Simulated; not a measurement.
Start from Na2S in the anti-fluorite structure (space group Fm-3m, No. 225; a = 6.501 Å). Axes: x, y, z lie along the cube axes.

Structures relaxed with PBEsol, no SOC.

Base:

Simulated powder pattern, Mo Kα, λ = 0.71073 Å (kinematic, ideal powder, no thermal factors, no anomalous dispersion; the 8 strongest lines at most, above 2 %, up to 2θ = 40°):

```
2θ (°)  I/Imax (%)    hkl
------  ----------  -----
10.87           43  (111)
17.79          100  (220)
20.89           19  (311)
25.26           17  (400)
27.57          8.1  (331)
31.06           33  (422)
33.00          6.2  (511)
36.02          9.7  (440)
```

After one change:

Simulated powder pattern, Mo Kα, λ = 0.71073 Å (kinematic, ideal powder, no thermal factors, no anomalous dispersion; the 8 strongest lines at most, above 2 %, up to 2θ = 40°):

```tsv
2θ (°)	I/Imax (%)
10.76	64
17.53	100
17.79	48
20.39	9.9
20.83	19
25.26	16
30.45	17
30.91	32
```

Problem. Name the change that was made.
(A) uniaxial strain ε_zz = +3.00 %
(B) uniaxial strain ε_zz = +1.00 %
(C) uniaxial strain ε_zz = −1.50 %
(D) uniaxial strain ε_zz = +2.00 %

Solution. A, uniaxial strain ε_zz = +3.00 %. Its volume per atom is 23.59 Å³ against 22.90 Å³, and its space group is I4/mmm (No. 139).

Stability against distortions was not tested.
